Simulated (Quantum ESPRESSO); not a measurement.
## Input and output of a self-consistent single point for ZnIr (P-6m2, 2 atoms in the cell) (Quantum ESPRESSO)

Level of theory: LDA (PZ), PSlibrary ultrasoft (LDA) pseudopotentials (plane waves; Quantum ESPRESSO 7.5).

This input was run:

```fortran
&CONTROL
  calculation = 'scf'
  prefix = 'znir'
  outdir = './tmp'
  pseudo_dir = './'
  tprnfor = .true.
  tstress = .true.
/
&SYSTEM
  ibrav = 0
  nat = 2
  ntyp = 2
  ecutwfc = 50
  ecutrho = 500
  occupations = 'smearing'
  smearing = 'fd'
  degauss = 0.0073499
/
&ELECTRONS
  conv_thr = 1.0e-11
  mixing_beta = 0.3
/
ATOMIC_SPECIES
Zn    65.3800  Zn.pz-dn-rrkjus_psl.1.0.0.UPF
Ir   192.2170  Ir.pz-n-rrkjus_psl.1.0.0.UPF
CELL_PARAMETERS {angstrom}
   2.7771797512     0.0000000000     0.0000000000
  -1.3885898756     2.4051082154     0.0000000000
   0.0000000000     0.0000000000     4.1638600000
ATOMIC_POSITIONS {crystal}
Zn    0.6666666667    0.3333333333    0.5000000000
Ir    0.0000000000    0.0000000000    0.0000000000
K_POINTS {automatic}
18 18 11  0 0 0
```

The program printed (abridged):

```
     file Zn.pz-dn-rrkjus_psl.1.0.0.UPF: wavefunction(s)  3D renormalized
     file Ir.pz-n-rrkjus_psl.1.0.0.UPF: wavefunction(s)  5D renormalized
     Message from routine setup:
     using ibrav=0 with symmetry is DISCOURAGED, use correct ibrav instead
     G-vector sticks info
     --------------------
     sticks:   dense  smooth     PW     G-vecs:    dense   smooth      PW
     Sum         955     379    121                35499     8969    1591

     bravais-lattice index     =            0
     lattice parameter (alat)  =       5.2481  a.u.
     unit-cell volume          =     187.6858 (a.u.)^3
     number of atoms/cell      =            2
     number of atomic types    =            2
     number of electrons       =        21.00
     number of Kohn-Sham states=           15
     kinetic-energy cutoff     =      50.0000  Ry
     charge density cutoff     =     500.0000  Ry
     scf convergence threshold =      1.0E-11
     mixing beta               =       0.3000
     number of iterations used =            8  plain     mixing
     Exchange-correlation= LDA
                           (   1   1   0   0   0   0   0)

     crystal axes: (cart. coord. in units of alat)
               a(1) = (   1.000000   0.000000   0.000000 )
               a(2) = (  -0.500000   0.866025   0.000000 )
               a(3) = (   0.000000   0.000000   1.499312 )

     reciprocal axes: (cart. coord. in units 2 pi/alat)
               b(1) = (  1.000000  0.577350 -0.000000 )
               b(2) = (  0.000000  1.154701  0.000000 )
               b(3) = (  0.000000 -0.000000  0.666972 )

     ./Zn.pz-dn-rrkjus_psl.1.0.0.UPF
     Pseudo is Ultrasoft + core correction, Zval = 12.0
     Using radial grid of 1201 points,  6 beta functions with:
     Q(r) pseudized with 0 coefficients

     ./Ir.pz-n-rrkjus_psl.1.0.0.UPF
     Pseudo is Ultrasoft + core correction, Zval =  9.0
     Using radial grid of 1277 points,  6 beta functions with:
     Q(r) pseudized with 0 coefficients

     atomic species   valence    mass     pseudopotential
     Zn               12.00    65.38000     Zn( 1.00)
     Ir                9.00   192.21700     Ir( 1.00)

     12 Sym. Ops. (no inversion) found

   Cartesian axes

     site n.     atom                  positions (alat units)
         1        Zn     tau(   1) = (   0.5000000   0.2886751   0.7496562  )
         2        Ir     tau(   2) = (   0.0000000   0.0000000   0.0000000  )

     number of k points=   222  Fermi-Dirac smearing, width (Ry)=  0.0073

     Number of k-points >= 100: set verbosity='high' to print them.

     Dense  grid:    35499 G-vectors     FFT dimensions: (  40,  40,  60)

     Smooth grid:     8969 G-vectors     FFT dimensions: (  24,  24,  36)

     Initial potential from superposition of free atoms

     starting charge      20.9972, renormalised to      21.0000

     Self-consistent Calculation

     iteration #  1     ecut=    50.00 Ry     beta= 0.30
     Davidson diagonalization with overlap
     ethr =  1.00E-02,  avg # of iterations =  3.6

     Threshold (ethr) on eigenvalues was too large:
     Diagonalizing with lowered threshold

     Davidson diagonalization with overlap
     ethr =  1.11E-04,  avg # of iterations =  5.8

     total energy              =    -202.46463903 Ry
     estimated scf accuracy    <       0.02372665 Ry

     iteration #  2     ecut=    50.00 Ry     beta= 0.30
     Davidson diagonalization with overlap
     ethr =  1.13E-04,  avg # of iterations =  1.6

     total energy              =    -202.46510108 Ry
     estimated scf accuracy    <       0.00773643 Ry

     iteration #  3     ecut=    50.00 Ry     beta= 0.30
     Davidson diagonalization with overlap
     ethr =  3.68E-05,  avg # of iterations =  1.4

     total energy              =    -202.46436219 Ry
     estimated scf accuracy    <       0.00256238 Ry

   [... 8 blocks of this kind left out ...]

     iteration # 12     ecut=    50.00 Ry     beta= 0.30
     Davidson diagonalization with overlap
     c_bands:  1 eigenvalues not converged
     ethr =  4.15E-13,  avg # of iterations =  2.7

     total energy              =    -202.46473148 Ry
     estimated scf accuracy    <          1.5E-11 Ry

     iteration # 13     ecut=    50.00 Ry     beta= 0.30
     Davidson diagonalization with overlap
     ethr =  1.00E-13,  avg # of iterations =  1.9

     End of self-consistent calculation

     Number of k-points >= 100: set verbosity='high' to print the bands.

     the Fermi energy is    15.1266 ev

!    total energy              =    -202.46473148 Ry
     estimated scf accuracy    <          5.7E-12 Ry
     smearing contrib. (-TS)   =      -0.00288044 Ry
     internal energy E=F+TS    =    -202.46185104 Ry

     The total energy is F=E-TS. E is the sum of the following terms:
     one-electron contribution =     -39.92946234 Ry
     hartree contribution      =      48.54128727 Ry
     xc contribution           =     -69.80878856 Ry
     ewald contribution        =    -141.26488741 Ry

     convergence has been achieved in  13 iterations

     Forces acting on atoms (cartesian axes, Ry/au):

     atom    1 type  1   force =     0.00000000    0.00000000    0.00000000
     atom    2 type  2   force =     0.00000000    0.00000000    0.00000000

     Total force =     0.000000     Total SCF correction =     0.000000

          total   stress  (Ry/bohr**3)                   (kbar)     P=      -92.87
  -0.00063487   0.00000000   0.00000000          -93.39        0.00        0.00
   0.00000000  -0.00063487   0.00000000            0.00      -93.39        0.00
  -0.00000000   0.00000000  -0.00062428           -0.00        0.00      -91.83

   JOB DONE.
```

The run converged in 13 iterations.

The starting cell comes from a database of computed structures (which also holds hypothetical and non-ambient phases and stackings), without a prior relaxation at this level. Spin-orbit coupling is off. Spin polarisation is off. With a pressure of about -9 GPa the cell is away from its equilibrium volume at this level.

Cost on one core of a shared machine: roughly 40 s.
